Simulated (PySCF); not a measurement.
PySCF 2.14.0, B3LYP/def2-svpd, df: Ti(Cl)2(Me)2 ([CH3][Ti]([CH3])([Cl])[Cl]), 11 atoms. The geometry is a generated start, not checked to be a minimum at this level.

| Item | Value |
|---|---|
| task | energy |
| method | b3lyp |
| basis | def2-svpd |
| two-electron scheme | density fitting |
| mol.max_memory | 3000 MB |
| mf.max_cycle | 100 |
| mf.init_guess | minao (default) |
| mf.DIIS | CDIIS (default) |
| mf.conv_tol | 1e-09 (default) |
| mf.grids.level | 3 (default) |
| basis functions | 176 |
| grid points | 145752 |

```xyz
11

Ti     0.7496     0.1129     0.3003
Cl     2.5233    -0.1950    -0.8723
Cl     1.0948     0.7740     2.3115
C     -0.4334     1.5003    -0.6458
H     -1.3332     1.7468    -0.0621
H     -0.7531     1.1765    -1.6478
H      0.1554     2.4245    -0.7624
C     -0.3514    -1.6257     0.3320
H     -0.0784    -2.2806    -0.5097
H     -1.4386    -1.4629     0.2915
H     -0.1350    -2.1708     1.2648
```

Charge 0 and multiplicity 1 are set for this test and not shown to be the ground state.

One run each on 2 threads, 1 BLAS thread. Values of diis_space tried: 3, 5, 8 (default), 12, 20.

Predict the course of the Fock builds along this series.

Fewest Fock builds, within one of each other: 8 (default) with 13, 12 with 13, 20 with 13. The count rises to 24 at 3. All converge to one solution.

| diis_space | Fock builds | end |
|---|---|---|
| 3 | 24 | same solution |
| 5 | 15 | same solution |
| 8 (default) | 13 | same solution |
| 12 | 13 | same solution |
| 20 | 13 | same solution |
